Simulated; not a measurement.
The parent structure is PbI2 in the CdI2 type structure (space group P-3m1, No. 164).

```xyz
3
Lattice="4.5593 0.0000 0.0000 -2.2796 3.9485 0.0000 0.0000 0.0000 6.9727" Properties=species:S:1:pos:R:3 pbc="T T T"
Pb     0.0000     0.0000     0.0000
I      0.0000     2.6323     1.8890
I      2.2796     1.3162     5.0836
```

Cartesian axes are those of the cell as printed.

The values are results of PBE-D3(BJ) (PAW; 420 eV plane waves; no spin-orbit coupling), earlier PAW set, not measurements.

Before the change:

| Item | Result |
|---|---|
| Shortest interatomic distance | 3.240 Å |

The change: tensor shear ε_xz = −1.19 % (engineering shear γ = -0.0238); the atoms relax in the strained cell.

Q: What happens to the energy relative to the base and shortest interatomic distance?

A: The energy goes up by 0.5 meV/atom; the shortest interatomic distance falls by 0.007 Å, from 3.240 Å to 3.233 Å.

Stability against distortions was not tested.
